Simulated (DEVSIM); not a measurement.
Structure: Au/Ta2O5/SiO2/n-Si capacitor, at 300 K.

Layer 1 from the left is Ta2O5, thickness (nm) 22.0. Layer 2 from the left is SiO2, thickness (nm) 1.40. Layer 3 from the left is Si, thickness (nm) 1500, Nd (cm⁻³) 1.5e17.

Metal gate on the left, work function 5.1 eV. Fixed charge at the semiconductor interface -2.1e11 cm⁻² (in units of +e); no interface traps.

This is a model device: material constants are rounded textbook-type values typed into the input, and sizes, dopings and lifetimes were drawn at random. Values at 300 K.

Ta2O5: gap (eV) 4.4, affinity (eV) 3.3, permittivity 24. SiO2: gap (eV) 9, affinity (eV) 0.9, permittivity 3.9. Si: gap (eV) 1.124, affinity (eV) 4.05, permittivity 11.7, Nc (cm⁻³) 2.86e19, Nv (cm⁻³) 3.1e19.

DEVSIM, 1D Poisson equation in equilibrium, Boltzmann statistics, complete ionisation; no quantum confinement or tunnelling. Metal contacts follow the ideal Schottky-Mott rule: no Fermi-level pinning, no interface dipoles.

Question: What does the simulation give for the threshold voltage (band bending 2φF)?

Answer: threshold voltage (band bending 2φF) -0.18 V.
